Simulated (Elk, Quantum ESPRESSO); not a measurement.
A Quantum ESPRESSO input for a self-consistent single point of Co (Fm-3m, 1 atom in the cell) (DFT, PBEsol, plane waves, GBRV 1.5 ultrasoft (PBESOL) pseudopotentials):

```fortran
&control
   calculation = 'scf'
   prefix = 'Co'
   outdir = './out'
   pseudo_dir = './'
   tprnfor = .true.
   tstress = .true.
/
&system
   ibrav = 0
   nat = 1
   ntyp = 1
   ecutwfc = 50
   ecutrho = 400
   occupations = 'smearing'
   smearing = 'fd'
   degauss = 0.0073499
   nspin = 2
   starting_magnetization(1) = 0.176
/
&electrons
   conv_thr = 1e-10
   mixing_beta = 0.3
/
ATOMIC_SPECIES
Co    58.9332  co_pbesol_v1.2.uspp.F.UPF
ATOMIC_POSITIONS angstrom
Co    0.0000000000    0.0000000000    0.0000000000
K_POINTS automatic
13 13 13  0 0 0
CELL_PARAMETERS angstrom
   0.0000000000     1.7399670000     1.7399670000
   1.7399670000     0.0000000000     1.7399670000
   1.7399670000     1.7399670000     0.0000000000
```

Question: Translate this input to Elk.

Answer: This is the input that was run; spellings and numerical settings could be chosen otherwise.

```
tasks
  0

xctype
  22

spinpol
  .true.

reducebf
  0.7

rgkmax
  7.5

gmaxvr
  14.0

nxlo
  2

lorbcnd
  .true.

lmaxi
  3

nempty
  12

swidth
  0.00367493

maxscl
  100

avec
    0.0000000000    3.2880610959    3.2880610959
    3.2880610959    0.0000000000    3.2880610959
    3.2880610959    3.2880610959    0.0000000000

atoms
  1
  'Co.in'
  1
  0.0000000000  0.0000000000  0.0000000000    0.0 0.0 -3.0

ngridk
  13 13 13
```

Basis settings and potentials, where a program has them, do not carry over. This input uses DFT, PBEsol, all-electron FP-LAPW, Elk's shipped species files, APW+lo basis with extra local orbitals. Both were run: size of the net moment 1.64 μB/atom in Quantum ESPRESSO and 1.62 in Elk.

On Elk: the starting cell comes from a database of computed structures (which also holds hypothetical and non-ambient phases and stackings), without a prior relaxation at this level. Its lattice was rescaled by a random factor within 2.5 % of one. With one magnetic atom in the cell only a parallel order is possible. Values depend on the basis (sphere radii, cutoffs, local orbitals), which need not be converged.

On Quantum ESPRESSO: the starting cell comes from a database of computed structures (which also holds hypothetical and non-ambient phases and stackings), without a prior relaxation at this level. Its lattice was rescaled by a random factor within 2.5 % of one. With one magnetic atom in the cell only a parallel order is possible. With a pressure of about -3 GPa the cell is away from its equilibrium volume at this level.
